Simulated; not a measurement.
**HgF2: band gap against strain**

HgF2 (fluorite, Fm-3m, 14.160 Å³/atom and stress up to 0.01 GPa in the relaxed cell) under an equal strain ε in the (001) plane with the normal axis free, as in a coherent film. PBEsol in a plane-wave DFT program (PAW, default set), 420 eV, 10×10×10 Γ-centred mesh, Fermi-Dirac smearing 0.05 eV; ions are relaxed, or left where forces stay under 0.02 eV/Å, within the symmetry of each cell. Gaps are the smallest over the k-mesh and a band path, without spin-orbit coupling; in all rows the valence edge lies at Γ and the conduction edge at Γ.

Here s stands for strain and Eg for gap.

```csv
strain (%),gap (eV)
-3.00,?
-1.50,0.751
-1.00,0.768
-0.50,0.783
0.00,0.799
```

Using a straight line, estimate the missing Eg at s = -3.00 from the other rows, showing the fit.

Means: s -0.75000, Eg 0.7752. About the means, the sum of products is 0.039750 and the sum of squares of s is 1.2500; the slope is their ratio. Least squares gives Eg = 0.7991 + 0.03180·s. Residuals (row less fit): -0.0004, 0.0007, -0.0002, -0.0001; standard error 0.0006 (degrees of freedom: 2). Over these rows the gap moves by 3.18 ± 0.05 eV per unit strain. At the withheld row, Eg = 0.7991 + 0.03180 × (-3.0) = 0.7037 eV. The calculation gives 0.700 eV, 0.0037 eV below the prediction (3.7 % of the range of Eg in the table). The row lies outside the fitted rows, so this is an extrapolation. The scatter of the fitted rows lies at the last printed digit.

A polynomial of degree 2 through the 6 other runs of the series gives 0.699 there, so most of the miss is curvature that the fit leaves out. With Pb, Bi, Tl or Hg spin-orbit coupling changes such a gap by tenths of an eV to over 1 eV. The start is a measured cell from the literature; how it stands against other phases or cation orders wasn't checked. Spin-orbit coupling is left out, which can shift this property for HgF2. Rows are the converged runs of the series near zero and its far end, less any whose ions stayed unrelaxed beside relaxed ones; series whose fitted rows scatter by over a few per cent of the range, as at a crossing or softening among them, aren't shown in this form. Most that stay on the fit to the last digits aren't either.
